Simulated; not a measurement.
Start of a relaxation of fcc Ni, ferromagnetic (1 1 1) on alpha Ga2O3 (0 0 1) (film strained to the substrate, started from cuts of the bulks and a machine-learned relaxation; slabs Ga12O18 and Ni20, which can lie off the formulas; started ferromagnetic), prepared with a machine-learned potential:

```yaml
crystal:
  lattice:
    - [5.05783, 0.00000, -0.00168]
    - [-2.52892, 4.38021, -0.00519]
    - [-0.85162, -0.03623, 25.16900]
  atoms:
    - { symbol: Ga, position: [0.02846, 0.99436, 0.21883] }
    - { symbol: Ga, position: [0.67834, 0.32523, 0.12078] }
    - { symbol: Ga, position: [0.35677, 0.66000, 0.19353] }
    - { symbol: Ga, position: [0.70680, 0.32925, 0.28395] }
    - { symbol: O, position: [0.71440, 0.99651, 0.16208] }
    - { symbol: O, position: [0.32943, 0.29785, 0.16250] }
    - { symbol: O, position: [0.67076, 0.66327, 0.25199] }
    - { symbol: O, position: [0.36681, 0.96363, 0.25179] }
    - { symbol: O, position: [0.06537, 0.35863, 0.25173] }
    - { symbol: O, position: [0.01177, 0.68368, 0.16241] }
    - { symbol: Ga, position: [0.72834, 0.33188, 0.39967] }
    - { symbol: Ga, position: [0.37839, 0.66339, 0.30928] }
    - { symbol: Ga, position: [0.05664, 0.99768, 0.37423] }
    - { symbol: Ga, position: [0.40838, 0.66660, 0.47244] }
    - { symbol: O, position: [0.41432, 0.32954, 0.34130] }
    - { symbol: O, position: [0.01933, 0.63331, 0.34127] }
    - { symbol: O, position: [0.37143, 0.99297, 0.43065] }
    - { symbol: O, position: [0.07219, 0.30865, 0.43084] }
    - { symbol: O, position: [0.75843, 0.69561, 0.43072] }
    - { symbol: O, position: [0.71853, 0.02874, 0.34123] }
    - { symbol: Ga, position: [0.33216, 0.65936, 0.04628] }
    - { symbol: Ga, position: [0.07768, 0.00014, 0.48637] }
    - { symbol: Ga, position: [0.75612, 0.33462, 0.54512] }
    - { symbol: Ga, position: [0.00777, 0.99089, 0.10643] }
    - { symbol: O, position: [0.10693, 0.67579, 0.52115] }
    - { symbol: O, position: [0.73581, 0.97786, 0.52122] }
    - { symbol: O, position: [0.98326, 0.31953, 0.07299] }
    - { symbol: O, position: [0.67838, 0.64133, 0.07035] }
    - { symbol: O, position: [0.35202, 0.01302, 0.07285] }
    - { symbol: O, position: [0.41116, 0.34922, 0.52009] }
    - { symbol: Ni, position: [0.69928, 0.83819, 0.64020], spin: 0.7 }
    - { symbol: Ni, position: [0.19768, 0.83585, 0.64017], spin: 0.7 }
    - { symbol: Ni, position: [0.69791, 0.33693, 0.63960], spin: 0.7 }
    - { symbol: Ni, position: [0.19832, 0.33648, 0.64080], spin: 0.7 }
    - { symbol: Ni, position: [0.04456, 0.50436, 0.71975], spin: 0.7 }
    - { symbol: Ni, position: [0.54603, 0.50379, 0.71976], spin: 0.7 }
    - { symbol: Ni, position: [0.04523, 0.00407, 0.72017], spin: 0.7 }
    - { symbol: Ni, position: [0.54642, 0.00532, 0.71972], spin: 0.7 }
    - { symbol: Ni, position: [0.39277, 0.17226, 0.79885], spin: 0.7 }
    - { symbol: Ni, position: [0.89256, 0.17244, 0.79909], spin: 0.7 }
    - { symbol: Ni, position: [0.39262, 0.67196, 0.79834], spin: 0.7 }
    - { symbol: Ni, position: [0.89190, 0.67123, 0.79880], spin: 0.7 }
    - { symbol: Ni, position: [0.73839, 0.83898, 0.87767], spin: 0.7 }
    - { symbol: Ni, position: [0.23913, 0.83897, 0.87719], spin: 0.7 }
    - { symbol: Ni, position: [0.73859, 0.34124, 0.87819], spin: 0.7 }
    - { symbol: Ni, position: [0.24154, 0.34226, 0.87782], spin: 0.7 }
    - { symbol: Ni, position: [0.08552, 0.50686, 0.95735], spin: 0.7 }
    - { symbol: Ni, position: [0.58810, 0.51307, 0.95968], spin: 0.7 }
    - { symbol: Ni, position: [0.08861, 0.00900, 0.95626], spin: 0.7 }
    - { symbol: Ni, position: [0.58372, 0.00755, 0.95688], spin: 0.7 }
```

Calculation: PBE (plane waves to 420 eV, PAW). Spin–orbit coupling is left out. Its k-point mesh 6×6×1, Fermi–Dirac width 0.05 eV.

Held fixed: cell quantities a, b, gamma; free forces relaxed under 0.04 eV/Å.

### Question
What does it relax into, and how much energy is released?

### Answer
The energy falls by 1.146 eV, and the end has space group P1.

```yaml
crystal:
  lattice:
    - [5.05768, -0.00028, -0.03869]
    - [-2.52906, 4.37993, -0.04132]
    - [-1.03603, -0.35133, 24.29328]
  atoms:
    - { symbol: Ga, position: [0.95804, 0.95387, 0.21698] }
    - { symbol: Ga, position: [0.59226, 0.27144, 0.11556] }
    - { symbol: Ga, position: [0.28322, 0.61667, 0.19159] }
    - { symbol: Ga, position: [0.64652, 0.29790, 0.28418] }
    - { symbol: O, position: [0.63139, 0.94657, 0.15687] }
    - { symbol: O, position: [0.24890, 0.25244, 0.15683] }
    - { symbol: O, position: [0.60604, 0.62742, 0.25101] }
    - { symbol: O, position: [0.30111, 0.92821, 0.25093] }
    - { symbol: O, position: [0.00039, 0.32253, 0.25097] }
    - { symbol: O, position: [0.93628, 0.63474, 0.15687] }
    - { symbol: Ga, position: [0.68497, 0.31692, 0.40335] }
    - { symbol: Ga, position: [0.32185, 0.63550, 0.31076] }
    - { symbol: Ga, position: [0.01018, 0.97959, 0.37795] }
    - { symbol: Ga, position: [0.37578, 0.66204, 0.47939] }
    - { symbol: O, position: [0.36251, 0.30626, 0.34422] }
    - { symbol: O, position: [0.96830, 0.61107, 0.34426] }
    - { symbol: O, position: [0.33747, 0.98721, 0.43837] }
    - { symbol: O, position: [0.03154, 0.29864, 0.43833] }
    - { symbol: O, position: [0.71939, 0.68110, 0.43835] }
    - { symbol: O, position: [0.66717, 0.00530, 0.34422] }
    - { symbol: Ga, position: [0.23568, 0.59366, 0.04410] }
    - { symbol: Ga, position: [0.04694, 0.99756, 0.49309] }
    - { symbol: Ga, position: [0.73227, 0.34005, 0.55061] }
    - { symbol: Ga, position: [0.92096, 0.93596, 0.10186] }
    - { symbol: O, position: [0.09348, 0.69184, 0.53247] }
    - { symbol: O, position: [0.71407, 0.96965, 0.53272] }
    - { symbol: O, position: [0.87485, 0.24222, 0.06268] }
    - { symbol: O, position: [0.59663, 0.58407, 0.06219] }
    - { symbol: O, position: [0.25424, 0.96332, 0.06267] }
    - { symbol: O, position: [0.37096, 0.34943, 0.53283] }
    - { symbol: Ni, position: [0.75882, 0.86919, 0.62669], spin: 0.7 }
    - { symbol: Ni, position: [0.24755, 0.83972, 0.62740], spin: 0.7 }
    - { symbol: Ni, position: [0.76686, 0.35851, 0.64333], spin: 0.7 }
    - { symbol: Ni, position: [0.27659, 0.35720, 0.62662], spin: 0.7 }
    - { symbol: Ni, position: [0.13341, 0.53960, 0.71592], spin: 0.7 }
    - { symbol: Ni, position: [0.61946, 0.54695, 0.71509], spin: 0.7 }
    - { symbol: Ni, position: [0.11891, 0.03575, 0.71010], spin: 0.7 }
    - { symbol: Ni, position: [0.61332, 0.02379, 0.71525], spin: 0.7 }
    - { symbol: Ni, position: [0.47759, 0.21582, 0.79480], spin: 0.7 }
    - { symbol: Ni, position: [0.97938, 0.21335, 0.79723], spin: 0.7 }
    - { symbol: Ni, position: [0.48391, 0.71692, 0.79966], spin: 0.7 }
    - { symbol: Ni, position: [0.98207, 0.71923, 0.79722], spin: 0.7 }
    - { symbol: Ni, position: [0.84254, 0.89670, 0.88425], spin: 0.7 }
    - { symbol: Ni, position: [0.34814, 0.90869, 0.87913], spin: 0.7 }
    - { symbol: Ni, position: [0.82852, 0.39319, 0.87862], spin: 0.7 }
    - { symbol: Ni, position: [0.34241, 0.38628, 0.87939], spin: 0.7 }
    - { symbol: Ni, position: [0.19554, 0.57484, 0.95130], spin: 0.7 }
    - { symbol: Ni, position: [0.68711, 0.57640, 0.96800], spin: 0.7 }
    - { symbol: Ni, position: [0.20450, 0.06518, 0.96721], spin: 0.7 }
    - { symbol: Ni, position: [0.71506, 0.09285, 0.96691], spin: 0.7 }
```
